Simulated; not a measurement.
WS2: strain along the normal

WS2 (2H layered, P6_3/mmc, 17.434 Å³/atom at rest, c along z) under an equal strain ε in the (0001) plane with the normal axis free, as in a coherent film. PBE-D3(BJ) in a plane-wave DFT program (PAW, default set), 420 eV, 12×12×3 Γ-centred mesh, Fermi-Dirac smearing 0.05 eV; ions are relaxed within the symmetry of each cell.

Here s stands for strain and y for normal strain.

| strain (%) | normal strain (%) |
|---|---|
| -1.20 | 0.38 |
| -0.60 | 0.18 |
| 0.00 | 0.00 |
| 0.60 | -0.20 |
| 1.20 | -0.39 |
| 3.00 | ? |

**Question.** Fit y against s with a straight line, and predict the withheld value at s = 3.00.

**Answer.** Means: s 0, y -0.006. About the means, the sum of products is -1.1520 and the sum of squares of s is 3.6000; the slope is their ratio. Least squares gives y = -0.006 - 0.3200·s. Residuals (row less fit): 0.002, -0.006, 0.006, -0.002, 0.000; standard error 0.005 (degrees of freedom: 3). The slope, -0.32, is the elastic response of the normal axis, −2C13/C33. At the withheld row, y = -0.006 - 0.3200 × 3.0 = -0.966%. The calculation gives -0.93%, 0.036% above the prediction (2.7 % of the range of y, the withheld row included). The row lies outside the fitted rows, so this is an extrapolation. The fitted rows scatter about the line by less than one unit of the last digit shown.

The slope flattens towards large tensile strain, which a straight line fitted near zero can't follow. Rows are the converged runs of the series near zero and its far end; series whose fitted rows scatter by over a few per cent of the range, as at a crossing or softening among them, aren't shown in this form. Most that stay on the fit to the last digits aren't either.
